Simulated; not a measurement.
A geometry from early in the relaxation of O on the 1x1 (110) surface of RuAl (cut with top plane Al + Ru), one in a 1x1 cell, started at the site 'hollow Al-Al-Ru'.

```yaml
crystal:
  lattice:
    - [3.00360, 0.00000, 0.00000]
    - [0.00000, 4.24774, 0.00000]
    - [0.00000, 0.00000, 25.50000]
  atoms:
    - { symbol: Al, position: [0.00000, 0.50000, 0.37566] }
    - { symbol: Ru, position: [0.50000, 0.00000, 0.37612] }
    - { symbol: Al, position: [0.00000, 0.00000, 0.45853] }
    - { symbol: Ru, position: [0.50000, 0.50000, 0.45894] }
    - { symbol: Al, position: [0.00000, 0.50601, 0.54169] }
    - { symbol: Ru, position: [0.50000, 0.00597, 0.54301] }
    - { symbol: Al, position: [0.00000, 0.98624, 0.62612] }
    - { symbol: Ru, position: [0.50000, 0.48882, 0.62339] }
    - { symbol: O, position: [0.50000, 0.11783, 0.67472] }
```

Model: 9-atom slab, 6.3 Å thick at the start under the adsorbate (thin: gaps and levels are the slab's own), 10x8x1 mesh, Fermi-Dirac 0.1 eV, dipole correction, one frame; symmetry of the start imposed; no spin, no spin-orbit, no U, no dispersion correction.

Q: Which of the free atoms feel forces over three tenths of the largest in PBE, and what are they? Held atoms (counted from 1): 1, 2, 3, 4.

A: 

```
atom  Fx (eV/Å)     Fy     Fz
----  ---------  -----  -----
Al7        0.00   0.26   1.89
O9         0.00  -0.31  -1.80
```
